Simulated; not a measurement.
# OH on the 1x1 (11-20) surface of corundum (cut with top plane 3 O), one in a 1x1 cell, started at the site 'top Al'

Host crystal: corundum, with a band gap (PBE, scalar-relativistic without spin-orbit coupling).

All values below come from r2SCAN, at the PBE geometry and the start's symmetry (plane waves to 500 eV, PAW).

Set-up: 32 atoms, 6.6 Å thick at the start under the adsorbate (thin: gaps and levels are the slab's own); mesh 4x3x1; 0.01 eV smearing; dipole correction on; single point; no symmetry held, on the structure that PBE left; spin-polarised, ending with about 1.0 μB a cell, a value that depends on the mesh; orders that need a larger cell were not tried, no spin-orbit, no U, no dispersion correction. The slab shows no gap over 0.04 eV on its mesh. The program's check for a lower electronic state was not made. At the end it is bonded to 2 Al. In PBE it is, or lies within 0.03 eV of, the lowest of the starts that converged; the order may differ at this level.

The adsorption energy against H2O(g) − ½ H2(g) at the same level is 0.45 eV and the work function of the top face comes out as 6.07 eV. The change of the step from the bottom to the top vacuum level, against the clean slab is -1.16 eV, the height of the binding atom over the mean of the host atoms within 0.3 Å of the top one comes out as 0.750 Å and the nearest host atoms of the binding atom is Al at 1.87 Å, Al at 1.94 Å, O at 2.42 Å. The caution is the clean host was not checked against rearrangement in a larger or rattled cell, the note is in the relaxation the adsorbate left its starting site by 1.7 Å and the cost comes out as very roughly 9 core-minutes.

A negative adsorption energy means that the adsorbate is more stable on the surface than in its reference.
